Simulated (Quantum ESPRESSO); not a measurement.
**Habitual settings against a tight run: a (001) slab of La2O3 (cut from a parent of space group no. 164; 10 atoms in the cell)**

Self-consistent single point.

```
La2O3
1.0
    3.93628     0.00000     0.00000
   -1.96814     3.40892     0.00000
    0.00000     0.00000    22.71890
La O
4 6
Cartesian
  1.96814   1.13631   9.10190
  0.00000   2.27262   5.99999
  1.96814   1.13631  15.21380
  0.00000   2.27262  12.11190
  1.96814   1.13631   6.65930
  0.00000   2.27262   8.44259
  0.00000   0.00000  10.60691
  1.96814   1.13631  12.77120
  0.00000   2.27262  14.55459
  0.00000   0.00000  16.71891
```

Method of the run: PBE, GBRV 1.5 ultrasoft (PBE) pseudopotentials (plane waves; Quantum ESPRESSO 7.5).

Base settings: ecutwfc = 40 Ry; ecutrho = 200 Ry; occupations = smearing; smearing = cold; degauss = 0.0036749 Ry; mixing_mode = local-TF; potentials = {La: la_pbe_v1.uspp.F.UPF, O: o_pbe_v1.2.uspp.F.UPF}; K_POINTS = automatic 10 10 1 0 0 0; conv_thr = 1e-09 Ry; mixing_beta = 0.3.

Tight run (finer mesh or higher cutoff; not a proven limit): ecutwfc: 40 Ry → 56 Ry; ecutrho: 200 Ry → 280 Ry; conv_thr: 1e-09 Ry → 7.3e-11 Ry; K_POINTS: automatic 10 10 1 0 0 0 → automatic 14 14 1 0 0 0. It gave Fermi level (on the code's own zero) 3.95 eV; pressure averaged over the cell with its vacuum 0.57 GPa; largest force (vector length) 3.087 eV/Å.

Quick runs, as changes from the base:
- A: the base itself
- B: ecutwfc: 40 Ry → 28 Ry; ecutrho: 200 Ry → 140 Ry; smearing: cold → fd; degauss: 0.0036749 Ry → 0.036749 Ry; K_POINTS: automatic 10 10 1 0 0 0 → automatic 8 8 1 0 0 0
- C: ecutwfc: 40 Ry → 24 Ry; ecutrho: 200 Ry → 120 Ry; degauss: 0.0036749 Ry → 0.036749 Ry; conv_thr: 1e-09 Ry → 7.3e-06 Ry; K_POINTS: automatic 10 10 1 0 0 0 → automatic 6 6 1 0 0 0
- D: ecutwfc: 40 Ry → 32 Ry; ecutrho: 200 Ry → 160 Ry; conv_thr: 1e-09 Ry → 7.3e-05 Ry; K_POINTS: automatic 10 10 1 0 0 0 → automatic 6 6 1 0 0 0
- E: ecutwfc: 40 Ry → 20 Ry; ecutrho: 200 Ry → 100 Ry; conv_thr: 1e-09 Ry → 7.3e-05 Ry; K_POINTS: automatic 10 10 1 0 0 0 → automatic 8 8 1 0 0 0

Energies are extrapolated to zero smearing width, which holds to low order in the width alone (under cold and Methfessel-Paxton smearing the free energy itself is taken).

The count of work is k-points × plane waves × bands × iterations; it is no time. Core times come from one kind of shared machine and are given to one figure; runs under 30 s give none.

The starting cell comes from a database of computed structures (which also holds hypothetical and non-ambient phases and stackings), without a prior relaxation at this level. The slab is cut from that crystal, and its faces are unrelaxed. Its lattice was rescaled in the plane by a random factor within 2.5 % of one. Spin polarisation is off, though cut faces can carry moments; the slab shows no gap. The two faces of this cut differ, and no dipole correction was used. In the base run, forces exceed 1 eV/Å.

```
run  energy less tight (meV/atom)  largest miss in a force vector (eV/Å)  count of work / tight  core time / tight (rough)
---  ----------------------------  -------------------------------------  ---------------------  -------------------------
A                             5.0                                  0.030                   0.32                        0.4
B                           104.1                                  0.686                   0.11                        0.1
C                           567.5                                  0.146                  0.047                       0.07
D                            37.7                                  0.015                  0.094                        0.2
E                          1827.0                                  0.244                  0.053                       0.07
```

Among the runs at the tight run's level, the energy misses run from 5.0 to 1827.0 meV/atom.

Left out of this page: 1 run of the series failed or unconverged.
